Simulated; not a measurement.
Structures of equal composition on the (000-1) surface of wurtzite GaN (N plane on top): 2x2 Si adatom at H3; 2x2 Si adatom at T4. The slabs share one bottom face, and each structure is named by its start. These are constructed structures in small cells; real faces may alloy, dewet or reconstruct in larger ones, and not all known structures of the face are among them. Slabs of about 14 Å, Fermi-Dirac smearing of 0.025 eV. Bottom of the slabs: H caps. Relaxed from the named starts with such symmetry as they have, on meshes of like density; energies extrapolated to zero smearing; spin only where a row says so; no spin-orbit coupling, no U. Brackets mark spin-polarised runs, whose order is one that fits the cell. Where a second, spin-polarised start was run, the lower counts.

Computed with r2SCAN, at the PBE geometry (plane waves to 500 eV, PAW).

Q: Put the candidates in order of energy per 1x1 cell, lowest first, for r2SCAN, at the PBE geometry.

A: 2x2 Si adatom at H3 (0.000 eV [spin, 1.0 μB a 2x2 cell], gap 1.11 eV on the mesh), 2x2 Si adatom at T4 (0.251 eV [spin, 1.0 μB a 2x2 cell], gap 1.04 eV on the mesh)
